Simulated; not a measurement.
Results of PBEsol+SOC (plane waves, PAW) for wurtzite ZnTe (metastable phase).

Numerical settings: plane-wave cutoff 520 eV, 12×12×6 k mesh (along the axes of the cell as run), Fermi–Dirac smearing 0.01 eV, PAW data made under PBE.

The volume scan:

| V (Å³/atom) | E − E_lowest (meV/atom) |
|---|---|
| 26.816 | 7.46 |
| 27.375 | 1.79 |
| 27.934 | 0.00 |
| 28.492 | 1.67 |
| 29.051 | 6.42 |

Task: Estimate the bulk modulus and its pressure derivative from these points.

Result: V0 = 27.933 Å³/atom, B0 = 49.5 GPa, B′ = 4.7 (fit to the energies at full precision).

Shape and atoms are relaxed at each volume.

Note: the bulk modulus comes from volumes at which shape and atoms were relaxed.

The computed numbers hold no vibrational or temperature effects.

The program is an electronic-structure code.
